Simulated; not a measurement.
For tetragonal ZrO₂ (model structure) (like a known high-temperature phase), PBEsol (PAW) gives:

- equilibrium lattice constant a = 3.584 Å
- c axis length = 5.178 Å

What does HSE06 (PAW) give for the same quantities?


- lattice constant a: 3.588 Å (rises by 0.1 %)
- lattice parameter c: 5.201 Å (rises by 0.4 %)

Changes are worked out from the printed values.

Unless a cell is named, each level is at its own relaxed cell (PBEsol 11.09, HSE06 11.16 Å³/atom).

The program's density-functional and Hartree–Fock values are scalar-relativistic unless marked +SOC, with PAW data made under PBE.

A model structure was made by putting elements into a prototype or built by hand; here it ended with the formula and space group of a phase in our tables.
